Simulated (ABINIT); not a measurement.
**A short convergence ladder for Ru (P-3m1, 2 atoms in the cell)**

```
Ru
1.0
    1.35093    -2.33989     0.00000
    1.35093     2.33989     0.00000
    0.00000     0.00000     4.26716
Ru
2
Direct
  0.33333   0.66667   0.26172
  0.66667   0.33333   0.75000
```

Base method: PBE, norm-conserving pseudopotentials (PseudoDojo nc-sr-05 PBE standard) (plane waves; ABINIT 10.0.3).

Base settings: pseudos = [Ru.upf]; ecut = 42 Ha; occopt = 3; tsmear = 0.00367493 Ha; ngkpt = 6 6 4; nshiftk = 1; shiftk = 0 0 0; potentials = PseudoDojo nc-sr-05 PBE standard; nband = 22; kptopt = 2.

The count of work is k-points × plane waves × bands × iterations; it is no time. Core times come from one kind of shared machine, to one figure; runs under 30 s give none.

**The k-point mesh**

The second cell is the first with its lattice scaled by 0.98.

Only quantities that move along the ladder and can be compared are tabulated.

```tsv
ngkpt	free energy less the last step's (meV/atom)	energy of the compressed cell less the first (meV/atom)	pressure (GPa)	largest difference of a force vector from the last step's (eV/Å)	count of work / last	core time / last (rough)
2 2 2	985.57	159.03	20.02	0.331	0.068	–
4 4 2	-211.35	74.52	3.98	0.225	0.26	0.3
5 5 3	-33.11	90.39	6.99	0.180	0.50	0.5
6 6 4	0.00	100.48	8.66	0.000	1.0	1
```

Coarsest ngkpt that holds the free energy within 5 meV/atom: not settled: the last two steps still differ by 33 meV/atom, over half the tolerance, so the ladder does not show it.

Coarsest ngkpt that holds the energy of the compressed cell less the first within 2 meV/atom: not settled: the last two steps still differ by 10 meV/atom, over half the tolerance, so the ladder does not show it.

Coarsest ngkpt that holds the pressure within 1 GPa: not settled: the last two steps still differ by 1.7 GPa, over half the tolerance, so the ladder does not show it.

On the base run: the starting cell has typed, rounded lattice constants, without a prior relaxation at this level. Its lattice was rescaled by up to half a per cent. One atom was moved a little off its site on purpose. Spin polarisation is off. In the base run, with a pressure of about 9 GPa the cell is away from its equilibrium volume at this level. Without a gap this mesh is coarse (it stands for a supercell whose shortest vector is 16 Å).
